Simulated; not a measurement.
Defect: interstitial Al in 2H silicon carbide, charge state +3. The step: one Al atom jumps by itself; the atom moves 3.09 Å along (-1.00, -1.00, 0.00) of the unit cell; the moving atom starts with neighbours 3 C at 1.94, 3 C at 2.44; 3 Si at 2.30, 3 Si at 2.45 Å and ends with 3 C at 1.94, 3 C at 2.44; 3 Si at 2.30, 3 Si at 2.45 Å. DFT values are from the program (plane-wave PAW, 420 eV unless said) in a cell of 72 host sites, spin-restricted, static, with no finite-size correction. The host's phase is taken as given; its stability against other phases was not computed. The charge state is imposed; whether it is stable for some Fermi level was not computed. Sites that were not tried may lie lower. For the PBE band: the program found a first-order saddle point.

```tsv
Level	Forward barrier (eV)	Cost of the band or of the saddle's single point
PBE, the Γ point alone, band relaxed	1.98	very roughly 15 core-minutes
PBE, a 2×2×2 k-point mesh shifted by half a step along c, same geometries	2.17	about 80 core-seconds (a rough figure)
r2SCAN at 500 eV, the Γ point alone, same geometries	(withheld)	roughly 40 core-seconds
```

Question: Fill in the missing entries.

Answer: 
- r2SCAN at 500 eV, the Γ point alone, same geometries, Forward barrier (eV): 2.07

At the Γ point alone and the same geometries, r2SCAN less PBE is +0.090 eV for this barrier.

The program is a first-principles code.
